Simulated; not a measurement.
## GaN, response to strain

Base system: GaN in the zinc blende structure (space group F-43m, No. 216).

```
GaN
1.0
    0.00000     2.24895     2.24895
    2.24895     0.00000     2.24895
    2.24895     2.24895     0.00000
Ga N
1 1
Direct
  0.00000   0.00000   0.00000
  0.25000   0.25000   0.25000
```

Cartesian axes are those of the cell as printed.

Strains are applied to the cell and any free atomic positions relax.

Method: r2SCAN, no spin-orbit coupling.

Candidates:
(a) uniaxial strain ε_zz = −2.00 %
(b) uniaxial strain ε_zz = −1.50 %
(c) uniaxial strain ε_zz = −0.50 %
(d) uniaxial strain ε_zz = −3.00 %

Notes on the quantities. energy relative to the base: free energy F.

Problem. Order them by energy relative to the base, lowest first.

Solution. (c) uniaxial strain ε_zz = −0.50 % (+0.3 meV/atom), (b) uniaxial strain ε_zz = −1.50 % (+2.3 meV/atom), (a) uniaxial strain ε_zz = −2.00 % (+4.1 meV/atom), (d) uniaxial strain ε_zz = −3.00 % (+9.2 meV/atom)

Stability against distortions was not tested. This is not the structure that GaN has at room temperature and ambient pressure.
